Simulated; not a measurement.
**ZrSe2: response to strain**

The parent structure is ZrSe2 in the CdI2 type structure (space group P-3m1, No. 164; layered, stacked along the Cartesian z axis).

```
ZrSe2
1.0
    3.73508     0.00000     0.00000
   -1.86754     3.23467     0.00000
    0.00000     0.00000     6.03154
Zr Se
1 2
Direct
  0.00000   0.00000   0.00000
  0.33333   0.66667   0.26507
  0.66667   0.33333   0.73493
```

Cartesian axes are those of the cell as printed.

Strains are applied to the cell and any free atomic positions relax.

Method: PBE-D3(BJ), PAW, 420 eV (spin-orbit coupling left out).

Notes on the quantities. energy relative to the base: free energy F.

| change | largest internal atomic displacement | energy relative to the base | shortest interatomic distance |
|---|---|---|---|
| base | – | 0 meV/atom | 2.684 Å |
| tensor shear ε_xz = +1.43 % | 0.042 Å | … | 2.682 Å |
| tensor shear ε_xz = +0.57 % | 0.017 Å | +0.2 meV/atom | 2.683 Å |
| tensor shear ε_xz = +0.86 % | 0.026 Å | … | 2.683 Å |
| tensor shear ε_xz = +0.29 % | – | 0.0 meV/atom | 2.684 Å |
| tensor shear ε_xz = +1.71 % | 0.051 Å | +1.4 meV/atom | 2.681 Å |
| tensor shear ε_xz = +2.00 % | 0.059 Å | +1.9 meV/atom | 2.680 Å |
| tensor shear ε_xz = +1.14 % | 0.034 Å | +0.6 meV/atom | 2.682 Å |

**Question.** Some entries are withheld; estimate them.

**Answer.** 
- tensor shear ε_xz = +1.43 %, energy relative to the base: +1.0 meV/atom
- tensor shear ε_xz = +0.86 %, energy relative to the base: +0.3 meV/atom

No phonon test of stability was made. The final runs are not spin-polarised.
